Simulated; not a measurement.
# Step by step: energy of configuration A over configuration B

Consider the energy of configuration A over configuration B. The value is E(A) − E(B).

A: a supercell of 64 sites of Si (diamond, Fd-3m) with Ga on a Si site (5 Si at 2.32–2.57 Å); Si off the lattice sites (1 Ga at 2.36 Å and 6 Si at 2.58 Å); the closest two of these centres are 2.4 Å apart; an odd number of electrons; spin state with PBE: no moments.

B: a supercell of 64 sites of Si (diamond, Fd-3m) with Ga off the lattice sites (10 Si at 2.50–2.79 Å); an odd number of electrons; spin state with PBE: no moments.

Method: PAW, neutral cells at 0 K with nuclei at rest, on structures from PBE. The program runs with its default PAW set. Other levels take these structures. The lattices are those relaxed with PBE, so at other levels the solids can be strained, which adds to the spread. Larger cells are relaxed from a start prepared with the learned potential CHGNet till forces fall under 0.03 eV/Å, which some starts already meet. A dispersion term (D3(BJ), or D4 for r2SCAN) was computed beside these levels and is taken off wherever the name lacks it. The PAW files were made for PBE and serve at the other functionals too. Space groups of crystals are read within 0.01 Å. Cell A has symmetry R3m within 0.02 Å and got no random move, so less symmetric positions, which may lie lower, weren't tried. Cell B has symmetry P-43m within 0.02 Å and got no random move, so less symmetric positions, which may lie lower, weren't tried.

Total energies of the cells in eV, at zero smearing width. They compare only within one column; the weights balance every element.

```tsv
cell	atoms	weight	PBE	PBEsol
A: Si:Ga_Si + Si_i	65	+1	-44471.80374	-43515.96041
B: Si:Ga_i	65	−1	-44472.11553	-43516.26181
```

PBE: (-44471.80374) − (-44472.11553) = 0.312 eV.

PBEsol: (-43515.96041) − (-43516.26181) = 0.301 eV.

What follows from the PBE value: With equal degeneracies and no entropy terms, the ratio of A to B in equilibrium is exp(−ΔE/k_BT) with ΔE = 0.312 eV: 5.7×10^-6 at 300 K and 0.027 at 1000 K.
